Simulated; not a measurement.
Start of a relaxation of (Ge)4/(Sn)2 zinc blende (001) superlattice on Ge:

```
CELL_PARAMETERS angstrom
      4.07765     0.00000     0.00000
      0.00000     4.07765     0.00000
      0.00000     0.00000    18.76249
ATOMIC_POSITIONS crystal
  Ge 0.00000 0.00000 0.00000
  Ge 0.50000 0.00000 0.07662
  Ge 0.50000 0.50000 0.15325
  Ge 0.00000 0.50000 0.22987
  Ge 0.00000 0.00000 0.30650
  Ge 0.50000 0.00000 0.38312
  Ge 0.50000 0.50000 0.45975
  Ge 0.00000 0.50000 0.53637
  Sn 0.00000 0.00000 0.62306
  Sn 0.50000 0.00000 0.71981
  Sn 0.50000 0.50000 0.81656
  Sn 0.00000 0.50000 0.91331
```

The numbers are results of PBE (plane waves to 420 eV, PAW), not measurements. Spin–orbit coupling is left out. Its k-point mesh 8×8×2, Fermi–Dirac width 0.01 eV.

Held fixed: cell quantities a, b, angles; free forces relaxed under 0.02 eV/Å.

Problem. What does it relax into, and how much energy is released?

Solution. The energy falls by 0.076 eV, and the end has space group Pmma, which the start had and the run cannot lower.

```
CELL_PARAMETERS angstrom
      4.07765     0.00000     0.00000
      0.00000     4.07765     0.00000
      0.00000     0.00000    19.12549
ATOMIC_POSITIONS crystal
  Ge 0.00000 0.00000 0.00407
  Ge 0.50000 0.00000 0.07942
  Ge 0.50000 0.50000 0.15507
  Ge 0.00000 0.50000 0.23043
  Ge 0.00000 0.00000 0.30594
  Ge 0.50000 0.00000 0.38130
  Ge 0.50000 0.50000 0.45695
  Ge 0.00000 0.50000 0.53230
  Sn 0.00000 0.00000 0.61905
  Sn 0.50000 0.00000 0.71938
  Sn 0.50000 0.50000 0.81699
  Sn 0.00000 0.50000 0.91731
```
